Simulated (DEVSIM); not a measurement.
System: Schottky contact on n-type GaP, at 300 K.

Layer 1 from the left is GaP, thickness (μm) 9.90, Nd (cm⁻³) 1.6e16, τn (s) 4.6e-7, τp (s) 4.6e-7. Layer 2 from the left is GaP, thickness (μm) 0.840, Nd (cm⁻³) 1.6e18, τn (s) 4.6e-7, τp (s) 1.4e-6.

Left contact: Schottky, work function 4.61 eV, emission velocity 2.2e6 cm/s. Right contact: ohmic. Voltage is applied to the left contact. Recombination: SRH at mid-gap, Auger. Mobility is μmin + (μ − μmin)/(1 + (N/Nref)^α).

This is a model device: material constants are rounded textbook-type values typed into the input, and sizes, dopings and lifetimes were drawn at random. Values at 300 K.

GaP: gap (eV) 2.26, affinity (eV) 3.8, permittivity 11.1, Nc (cm⁻³) 1.8e19, Nv (cm⁻³) 1.9e19, μn (cm²/Vs) 250, μp (cm²/Vs) 150, μn,min 10, μp,min 10, Nref,n 4.4e18, Nref,p 1e18, αn 0.8, αp 0.85, Cn (cm⁶/s) 1e-30, Cp (cm⁶/s) 1e-30.

Simulated with DEVSIM: 1D drift-diffusion, Boltzmann statistics, complete ionisation; no tunnelling, impact ionisation, image-force lowering or self-heating. Metal contacts follow the ideal Schottky-Mott rule: no Fermi-level pinning, no interface dipoles.

### Question
What does the simulation give for the potential step across the device at zero bias, the dark forward voltage at 1 A/cm², the dark forward voltage at 100 A/cm²?

### Answer
potential step across the device at zero bias 0.747 V; dark forward voltage at 1 A/cm² 0.414 V; dark forward voltage at 100 A/cm² 0.692 V.
